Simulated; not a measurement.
Starting geometry of a relaxation of a model of amorphous Si30N40Mo, as a machine-learned potential (CHGNet) left it. It is a model cell: composition and starting density were chosen by hand, and all elements were melted together. Formal charges leave 6 electrons over.

```yaml
crystal:
  lattice:
    - [9.30514, 0.00000, 0.00000]
    - [0.00000, 9.30514, 0.00000]
    - [0.00000, 0.00000, 9.30514]
  atoms:
    - { symbol: Si, position: [0.92750, 0.82363, 0.47048] }
    - { symbol: Si, position: [0.08754, 0.28538, 0.75916] }
    - { symbol: Si, position: [0.58042, 0.85357, 0.88491] }
    - { symbol: Si, position: [0.75708, 0.97365, 0.67973] }
    - { symbol: Si, position: [0.60908, 0.62918, 0.10015] }
    - { symbol: Si, position: [0.91035, 0.76815, 0.96809] }
    - { symbol: Si, position: [0.74661, 0.07564, 0.39338] }
    - { symbol: Si, position: [0.38804, 0.61760, 0.92415] }
    - { symbol: Si, position: [0.44523, 0.44022, 0.49474] }
    - { symbol: Si, position: [0.43980, 0.32629, 0.06153] }
    - { symbol: Si, position: [0.12577, 0.62680, 0.80244] }
    - { symbol: Si, position: [0.29188, 0.82718, 0.04817] }
    - { symbol: Si, position: [0.21267, 0.96380, 0.31551] }
    - { symbol: Si, position: [0.20091, 0.39730, 0.29642] }
    - { symbol: Si, position: [0.67076, 0.61473, 0.38550] }
    - { symbol: Si, position: [0.36348, 0.79101, 0.66677] }
    - { symbol: Si, position: [0.94202, 0.95315, 0.19005] }
    - { symbol: Si, position: [0.17503, 0.15507, 0.06283] }
    - { symbol: Si, position: [0.78169, 0.31374, 0.71654] }
    - { symbol: Si, position: [0.07649, 0.94113, 0.72661] }
    - { symbol: Si, position: [0.90299, 0.09723, 0.92834] }
    - { symbol: Si, position: [0.64160, 0.08386, 0.12292] }
    - { symbol: Si, position: [0.50389, 0.97031, 0.44219] }
    - { symbol: Si, position: [0.97149, 0.33105, 0.44101] }
    - { symbol: Si, position: [0.69607, 0.35938, 0.27392] }
    - { symbol: Si, position: [0.41636, 0.06330, 0.88513] }
    - { symbol: Si, position: [0.38624, 0.69948, 0.34074] }
    - { symbol: Si, position: [0.91484, 0.60580, 0.25145] }
    - { symbol: Si, position: [0.75924, 0.63537, 0.79894] }
    - { symbol: Si, position: [0.25613, 0.17521, 0.53522] }
    - { symbol: N, position: [0.17508, 0.78291, 0.68980] }
    - { symbol: N, position: [0.95841, 0.76319, 0.14851] }
    - { symbol: N, position: [0.41819, 0.62715, 0.74025] }
    - { symbol: N, position: [0.41166, 0.24759, 0.89431] }
    - { symbol: N, position: [0.82666, 0.06270, 0.09342] }
    - { symbol: N, position: [0.33312, 0.04879, 0.42252] }
    - { symbol: N, position: [0.75655, 0.51975, 0.19131] }
    - { symbol: N, position: [0.61524, 0.44429, 0.42422] }
    - { symbol: N, position: [0.69146, 0.46621, 0.75995] }
    - { symbol: N, position: [0.94465, 0.33513, 0.63015] }
    - { symbol: N, position: [0.88309, 0.95759, 0.35955] }
    - { symbol: N, position: [0.43527, 0.79741, 0.49342] }
    - { symbol: N, position: [0.04545, 0.22085, 0.93682] }
    - { symbol: N, position: [0.15917, 0.11682, 0.68606] }
    - { symbol: N, position: [0.98291, 0.92934, 0.89552] }
    - { symbol: N, position: [0.72168, 0.71737, 0.97659] }
    - { symbol: N, position: [0.21287, 0.67263, 0.96576] }
    - { symbol: N, position: [0.02609, 0.46907, 0.30665] }
    - { symbol: N, position: [0.14476, 0.26935, 0.42330] }
    - { symbol: N, position: [0.69237, 0.80742, 0.73699] }
    - { symbol: N, position: [0.10013, 0.05073, 0.20019] }
    - { symbol: N, position: [0.43759, 0.93299, 0.75689] }
    - { symbol: N, position: [0.92618, 0.92051, 0.62110] }
    - { symbol: N, position: [0.84242, 0.66940, 0.42034] }
    - { symbol: N, position: [0.26883, 0.30313, 0.14467] }
    - { symbol: N, position: [0.59285, 0.26441, 0.15154] }
    - { symbol: N, position: [0.39994, 0.28257, 0.57431] }
    - { symbol: N, position: [0.81938, 0.24721, 0.36193] }
    - { symbol: N, position: [0.27543, 0.00859, 0.99582] }
    - { symbol: N, position: [0.55773, 0.69501, 0.26763] }
    - { symbol: N, position: [0.94392, 0.63953, 0.83822] }
    - { symbol: N, position: [0.60384, 0.01099, 0.28795] }
    - { symbol: N, position: [0.32392, 0.52234, 0.37141] }
    - { symbol: N, position: [0.64759, 0.04080, 0.54682] }
    - { symbol: N, position: [0.48635, 0.50073, 0.02937] }
    - { symbol: N, position: [0.57614, 0.01952, 0.96894] }
    - { symbol: N, position: [0.46436, 0.76498, 0.00409] }
    - { symbol: N, position: [0.27602, 0.80991, 0.23619] }
    - { symbol: N, position: [0.18117, 0.44787, 0.76561] }
    - { symbol: N, position: [0.78856, 0.13657, 0.78553] }
    - { symbol: Mo, position: [0.40794, 0.41402, 0.74873] }
```

Level of theory: PBE, scalar-relativistic without spin-orbit coupling (plane waves to 420 eV, PAW). Sampling: the zone centre alone; Fermi-Dirac width 0.02 eV; no spin polarisation. The cell may change its volume, not its shape.

Cut-offs for bonds: Si-Si 2.60 Å, Si-N 2.18 Å, Si-Mo 2.74 Å, N-N 1.70 Å, N-Mo 2.48 Å, Mo-Mo 3.04 Å. Two cations that share two anions don't count as bonded, nor two that share one unless they lie closer than Si-Si 2.38 Å, Si-Mo 2.66 Å, Mo-Mo 2.95 Å.

**Question.** What does the relaxation do?

**Answer.** The energy falls by 46 meV/atom in 19 steps, and the largest force component goes from 3.64 to 0.016 eV/Å. Self-consistency was reached. The volume changes by +0.1 %, to 806.6 Å³ (the energy change holds a step of up to some meV/atom where a fresh plane-wave basis is taken at the new cell). Stress components of up to 5.3 GPa stay. Mean coordination at one set of cut-offs (metal atoms count anions alone where O, N, F or Cl are present): Si 4.00 to 4.03, N 3.05 to 3.05, Mo 4.00 to 4.00. A later run seeded with moments lost them.

**Question.** How do the atoms move (Å, apart from the cell's own change and a common shift)?

**Answer.** 
```json
[
 {"atom": "Mo71", "dx": "0.74", "dy": "-0.06", "dz": "-0.03"},
 {"atom": "Si13", "dx": "-0.26", "dy": "-0.28", "dz": "0.23"},
 {"atom": "N36", "dx": "-0.19", "dy": "-0.18", "dz": "0.19"},
 {"atom": "Si1", "dx": "0.24", "dy": "0.15", "dz": "-0.13"},
 {"atom": "Si15", "dx": "0.21", "dy": "-0.01", "dz": "-0.22"},
 {"atom": "Si19", "dx": "-0.27", "dy": "-0.05", "dz": "-0.13"},
 {"atom": "N41", "dx": "-0.27", "dy": "-0.06", "dz": "-0.07"},
 {"atom": "N62", "dx": "-0.18", "dy": "0.19", "dz": "0.03"},
 {"atom": "N54", "dx": "0.17", "dy": "0.04", "dz": "-0.03"},
 {"atom": "N39", "dx": "0.06", "dy": "0.06", "dz": "0.15"},
 {"atom": "N40", "dx": "-0.15", "dy": "-0.04", "dz": "-0.02"},
 {"atom": "N34", "dx": "0.11", "dy": "0.02", "dz": "-0.11"},
 {"atom": "Si5", "dx": "-0.08", "dy": "0.11", "dz": "-0.05"},
 {"atom": "N38", "dx": "0.06", "dy": "0.05", "dz": "-0.13"},
 {"atom": "Si28", "dx": "0.14", "dy": "0.03", "dz": "-0.01"},
 {"atom": "N56", "dx": "0.07", "dy": "0.03", "dz": "-0.12"},
 {"atom": "Si9", "dx": "0.11", "dy": "-0.07", "dz": "-0.03"},
 {"atom": "N35", "dx": "-0.09", "dy": "-0.09", "dz": "-0.05"},
 {"atom": "N51", "dx": "-0.05", "dy": "-0.07", "dz": "0.10"},
 {"atom": "Si18", "dx": "-0.06", "dy": "-0.04", "dz": "0.11"},
 {"atom": "Si8", "dx": "-0.13", "dy": "-0.03", "dz": "0.00"},
 {"atom": "Si2", "dx": "-0.07", "dy": "0.06", "dz": "0.08"},
 {"atom": "N63", "dx": "0.11", "dy": "-0.05", "dz": "-0.01"},
 {"atom": "N33", "dx": "0.10", "dy": "-0.05", "dz": "0.05"},
 {"atom": "N43", "dx": "-0.07", "dy": "0.01", "dz": "0.10"},
 {"atom": "N44", "dx": "-0.02", "dy": "0.05", "dz": "0.11"},
 {"atom": "N69", "dx": "-0.08", "dy": "0.02", "dz": "0.08"},
 {"atom": "Si25", "dx": "0.05", "dy": "0.01", "dz": "-0.10"},
 {"atom": "N46", "dx": "-0.01", "dy": "0.11", "dz": "0.00"},
 {"atom": "N37", "dx": "0.07", "dy": "0.08", "dz": "0.03"},
 {"atom": "Si7", "dx": "-0.10", "dy": "0.05", "dz": "-0.02"},
 {"atom": "N42", "dx": "0.06", "dy": "-0.09", "dz": "0.00"},
 {"atom": "N60", "dx": "0.06", "dy": "0.08", "dz": "-0.03"},
 {"atom": "Si23", "dx": "-0.10", "dy": "0.00", "dz": "0.03"},
 {"atom": "N47", "dx": "-0.06", "dy": "0.08", "dz": "-0.02"},
 {"atom": "N48", "dx": "0.07", "dy": "-0.02", "dz": "-0.06"},
 {"atom": "N49", "dx": "0.02", "dy": "0.03", "dz": "0.09"},
 {"atom": "Si29", "dx": "0.00", "dy": "0.09", "dz": "0.03"},
 {"atom": "Si26", "dx": "-0.08", "dy": "0.00", "dz": "-0.05"},
 {"atom": "Si30", "dx": "0.00", "dy": "-0.02", "dz": "0.08"},
 {"atom": "Si17", "dx": "-0.08", "dy": "0.02", "dz": "0.03"},
 {"atom": "Si16", "dx": "0.02", "dy": "-0.08", "dz": "-0.01"},
 {"atom": "N55", "dx": "0.05", "dy": "-0.06", "dz": "0.03"},
 {"atom": "Si12", "dx": "-0.04", "dy": "0.04", "dz": "0.06"},
 {"atom": "N66", "dx": "-0.08", "dy": "-0.01", "dz": "-0.01"},
 {"atom": "Si27", "dx": "0.07", "dy": "-0.04", "dz": "-0.02"},
 {"atom": "N58", "dx": "0.01", "dy": "0.01", "dz": "-0.08"},
 {"atom": "N52", "dx": "-0.03", "dy": "-0.07", "dz": "0.02"},
 {"atom": "N53", "dx": "0.04", "dy": "0.05", "dz": "-0.04"},
 {"atom": "Si14", "dx": "0.05", "dy": "-0.03", "dz": "0.04"},
 {"atom": "Si11", "dx": "-0.06", "dy": "-0.04", "dz": "-0.02"},
 {"atom": "Si22", "dx": "-0.06", "dy": "-0.01", "dz": "-0.02"},
 {"atom": "N68", "dx": "0.03", "dy": "-0.04", "dz": "0.03"},
 {"atom": "Si6", "dx": "0.04", "dy": "0.05", "dz": "0.01"},
 {"atom": "N61", "dx": "-0.03", "dy": "0.05", "dz": "0.00"},
 {"atom": "N59", "dx": "-0.02", "dy": "0.04", "dz": "0.04"},
 {"atom": "N65", "dx": "-0.04", "dy": "0.01", "dz": "-0.03"},
 {"atom": "Si10", "dx": "0.01", "dy": "-0.02", "dz": "-0.05"},
 {"atom": "N64", "dx": "-0.04", "dy": "-0.02", "dz": "0.00"},
 {"atom": "Si3", "dx": "-0.04", "dy": "0.01", "dz": "-0.03"},
 {"atom": "N67", "dx": "-0.04", "dy": "-0.02", "dz": "0.00"},
 {"atom": "N32", "dx": "0.03", "dy": "0.03", "dz": "-0.02"},
 {"atom": "Si4", "dx": "0.02", "dy": "0.01", "dz": "-0.03"},
 {"atom": "N50", "dx": "0.01", "dy": "0.03", "dz": "-0.02"},
 {"atom": "N70", "dx": "0.01", "dy": "-0.03", "dz": "-0.01"},
 {"atom": "N57", "dx": "0.01", "dy": "-0.01", "dz": "0.03"},
 {"atom": "Si21", "dx": "-0.03", "dy": "0.00", "dz": "0.00"},
 {"atom": "N45", "dx": "0.01", "dy": "0.02", "dz": "0.00"},
 {"atom": "N31", "dx": "0.01", "dy": "-0.02", "dz": "0.00"},
 {"atom": "Si24", "dx": "0.00", "dy": "0.00", "dz": "0.02"},
 {"atom": "Si20", "dx": "0.01", "dy": "0.01", "dz": "0.00"}
]
```
